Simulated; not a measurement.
A geometry from early in the relaxation of S on the 1x1 (111) surface of fcc Au (the real clean face reconstructs), one in a 2x2 cell, started at the site 'hollow Au-Au-Au over Au at depth 2.4 Å'.

```
CELL_PARAMETERS angstrom
      5.87918     0.00000     0.00000
     -2.93959     5.09152     0.00000
      0.00000     0.00000    26.50000
ATOMIC_POSITIONS crystal
  Au 0.16667 0.33333 0.36414
  Au 0.16667 0.83333 0.36414
  Au 0.66667 0.33333 0.36414
  Au 0.66667 0.83333 0.36414
  Au 0.33333 0.16667 0.45529
  Au 0.33333 0.66667 0.45529
  Au 0.83333 0.16667 0.45529
  Au 0.83333 0.66667 0.45529
  Au 0.99755 0.00245 0.54664
  Au 0.99755 0.49511 0.54664
  Au 0.50489 0.00245 0.54664
  Au 0.50000 0.50000 0.54419
  Au 0.14392 0.32196 0.63785
  Au 0.16667 0.83333 0.63333
  Au 0.67804 0.32196 0.63785
  Au 0.67804 0.85609 0.63785
  S  0.50000 0.50000 0.70014
```

Model: 17-atom slab, 7.2 Å thick at the start under the adsorbate (thin: gaps and levels are the slab's own), 6x6x1 mesh, Fermi-Dirac 0.1 eV, dipole correction, one frame; held to the start's symmetry, so lower structures may exist; spin-polarised, no spin-orbit, no U, no dispersion correction.

Q: Which of the free atoms feel forces over three tenths of the largest in PBE, and what are they? Held atoms (counted from 1): 1, 2, 3, 4, 5, 6, 7, 8.

A: 

| atom | Fx (eV/Å) | Fy | Fz |
|---|---|---|---|
| Au13 | 0.85 | 0.49 | 0.36 |
| Au15 | -0.85 | 0.49 | 0.36 |
| Au16 | 0.00 | -0.98 | 0.36 |
| S17 | 0.00 | 0.00 | -0.57 |
| Au9 | 0.14 | -0.08 | -0.28 |
| Au10 | 0.00 | 0.16 | -0.28 |
| Au11 | -0.14 | -0.08 | -0.28 |
